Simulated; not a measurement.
By hand: energy of configuration A over configuration B

Subject: the energy of configuration A over configuration B. The value is E(A) − E(B).

A: a layer of BN (P6₃/mmc), 33 atoms, hexagonal cell of 10.03 Å (87.1 Å²), symmetry P3m1 within 0.02 Å, 1.8 Å thick under 16 Å of vacuum, in-plane vectors held at the crystal's; planes from bottom to top: B16N16 | Ru, its two faces unlike (dipole correction applied); added, foreign or displaced atoms, above the top plane: Ru bound to 3 B at 2.27 Å and 3 N at 2.34 Å; spin state with PBE: net moment 2.0 μB a cell.

B: a layer of BN (P6₃/mmc), 33 atoms, hexagonal cell of 10.03 Å (87.1 Å²), symmetry P3m1 within 0.02 Å, 2.1 Å thick under 16 Å of vacuum, in-plane vectors held at the crystal's; planes from bottom to top: B16N16 | Ru, its two faces unlike (dipole correction applied); added, foreign or displaced atoms, above the top plane: Ru bound to 1 N at 2.13 Å and 3 B at 2.40 Å; partly filled levels (a metallic host or states in the gap) with PBE; spin state with PBE: net moment 2.0 μB a cell.

The program with PAW potentials; structures come from PBE+D3(BJ) relaxations, nuclei static, no net charge. The program runs with its default PAW set. Other levels take these structures. The lattices are those relaxed with PBE+D3(BJ), so at other levels the solids can be strained, which adds to the spread. Larger cells are relaxed from a start prepared with the learned potential CHGNet, on a coarser mesh till forces fall under 0.03 eV/Å, which some starts already meet. The d electrons get no Hubbard U. No search over spin orders was made beyond those shown.

Total energies of the cells in eV, at zero smearing width. They compare only within one column; the weights balance every element.

| cell | atoms | weight | PBE+D3(BJ) | LDA |
|---|---|---|---|---|
| A: BN(0001) layer with Ru | 33 | +1 | -14554.52371 | -14172.39620 |
| B: BN(0001) layer with Ru | 33 | −1 | -14553.98141 | -14171.75069 |

PBE+D3(BJ): (-14554.52371) − (-14553.98141) = -0.542 eV.

LDA: (-14172.39620) − (-14171.75069) = -0.646 eV.

What follows from the PBE+D3(BJ) value: With equal degeneracies and no entropy terms, the ratio of A to B in equilibrium is exp(−ΔE/k_BT) with ΔE = -0.542 eV: 1.3×10^9 at 300 K and 540 at 1000 K.
